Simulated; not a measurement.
**A computed series for PbTiO3: response to strain**

The reference is PbTiO3 (space group P4mm, No. 99; a = 3.839 Å, c = 4.781 Å). Axes: x, y, z lie along a, b, c of the conventional cell.

Strains are applied to the cell and any free atomic positions relax; under stress the whole cell relaxes.

The values are results of PBE (PAW, without spin-orbit coupling), not measurements.

Candidates:
(a) strain tensor (xx, yy, zz, yz, xz, xy) = (−1.89, −0.49, −0.04, +1.06, −1.21, −0.78) %
(b) isotropic strain −4.18 %
(c) uniaxial stress, 8 GPa tension along x

Notes on the quantities. energy relative to the base: free energy F.

**Question.** Order them by energy relative to the base, highest first.

**Answer.** (b) isotropic strain −4.18 % (+69 meV/atom), (c) uniaxial stress, 8 GPa tension along x (+27 meV/atom), (a) strain tensor (xx, yy, zz, yz, xz, xy) = (−1.89, −0.49, −0.04, +1.06, −1.21, −0.78) % (+6.4 meV/atom)

Beyond what the load breaks, stability against distortions was not tested. All final runs are without spin polarisation.
